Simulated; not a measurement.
Point-defect migration in bcc Nb

Some mobile defects of bcc Nb. Calculation: PBE, PAW (plane waves to 420 eV).

Barriers are those of the lowest checked hop between equivalent sites, from the lowest site run (climbing-image NEB, static, fixed supercells of 3×3×2 unit cells, no finite-size terms; 3×3×4 in the table is the k-point mesh; on the finer meshes named, energies are single points at the band's geometries). One hop need not carry long-range diffusion, and untried routes could be lower. Saddle orders were checked for a part of the study's bands only and are not shown.

```
Defect                                 Route  Hop (Å)  Direction in the unit cell  Neighbours at the saddle                     Cell
-------------------------  -----------------  -------  --------------------------  ------------------------  -----------------------
interstitial Cl, charge 0  Cl moves farthest     1.65         (0.00, 0.00, -0.50)            4 Nb at 2.27 Å  36 sites, 3×3×4 shifted
interstitial N, charge 0    N moves farthest     1.65         (0.00, 0.00, -0.50)            4 Nb at 2.02 Å  36 sites, 3×3×4 shifted
interstitial O, charge 0    O moves farthest     1.65         (0.00, 0.00, -0.50)            4 Nb at 2.03 Å  36 sites, 3×3×4 shifted
interstitial B, charge 0    B moves farthest     1.65         (0.00, 0.00, -0.50)            4 Nb at 2.12 Å  36 sites, 3×3×4 shifted
```

**Question.** Order these hops by barrier, lowest first, with values.

**Answer.** interstitial B, charge 0: 0.85 eV; interstitial O, charge 0: 0.88 eV; interstitial Cl, charge 0: 1.14 eV; interstitial N, charge 0: 1.23 eV. Gaps under about 0.1 eV are not resolved. The supercell is only two unit cells thick along the hop, which adds a finite-size error to every barrier that was not tested.
